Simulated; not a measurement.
The reference is InAgSe$_{2}$ in the chalcopyrite structure (space group I-42d, No. 122; a = 6.061 Å, c = 11.886 Å). Axes: x, y, z lie along a, b, c of the conventional cell.

Method: PBEsol (PAW, scalar-relativistic without spin-orbit coupling).

Before the change:

The volume per atom is 27.29 Å³.

One thing is altered: biaxial strain +0.33 %, plane normal [001], relaxed out of plane (Cartesian); in-plane vectors clamped, the third vector and the atoms free.

Question: What happens to the volume per atom?

Answer: The volume per atom goes up by 0.04 Å³ to 27.33 Å³.

Question: What does the calculation give for the in-plane stress after the change?

Answer: The mean in-plane stress (compression positive) is -0.1 GPa.

Whether these cells are dynamically stable was not tested.
